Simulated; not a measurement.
## O on the 1x1 (110) surface of bcc Mo, one in a 2x2 cell, started at the site 'top Mo'

These are PBE (plane waves to 420 eV, PAW) values and carry that method's errors.

Model: 17-atom slab, 6.5 Å thick at the start under the adsorbate (thin: gaps and levels are the slab's own), 6x6x1 mesh, Fermi-Dirac 0.1 eV, dipole correction, 8 atoms held, the rest relaxed; held to the start's symmetry, so lower structures may exist; spin-polarised, no spin-orbit, no U, no dispersion correction. The starting moment vanished. At the end it is bonded to Mo. In PBE this state lies 1.21 eV over the lowest of the starts that converged ('hollow Mo-Mo-Mo').

```json
{
  "adsorption energy against ½ O2(g)": "-2.97 eV",
  "work_function_of_the_top_face": "5.71 eV",
  "change_of_the_work_function": "1.12 eV",
  "change_of_the_step_from_the_bottom_to_the_top_vacuum_level_against_the_clean_slab": "1.16 eV",
  "energy_released_by_relaxation": "2.48 eV",
  "height of the binding atom over the mean of the host atoms within 0.3 Å of the top one": "1.713 Å",
  "magnetic_moment_of_the_cell": "0.00 μB",
  "nearest_host_atoms_of_the_binding_atom": "Mo at 1.71 Å, Mo at 3.48 Å, Mo at 3.48 Å",
  "largest_move_of_a_host_atom": "0.42 Å",
  "cost": "roughly 20 core-minutes"
}
```

A negative adsorption energy means that the adsorbate is more stable on the surface than in its reference.
